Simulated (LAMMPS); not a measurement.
Quenches at 1e+13 K/s across the composition of CdTe (zinc blende) with a share x of Cd sites Hg; each row starts from its own melt temperature.

Model: classical MD, pair style sw, file CdTeZnSeHgS0.sw (LAMMPS).

```csv
x,density,state
0.25,6.22 g/cm³ (one sample),glass
0.5,6.88 g/cm³ (one sample),glass
0.75,7.63 g/cm³ (one sample),glass
```

Caution: real Cd–Hg–Te alloys melt over a range of temperatures, with solid and liquid of different composition, and lose mercury when heated in the open.
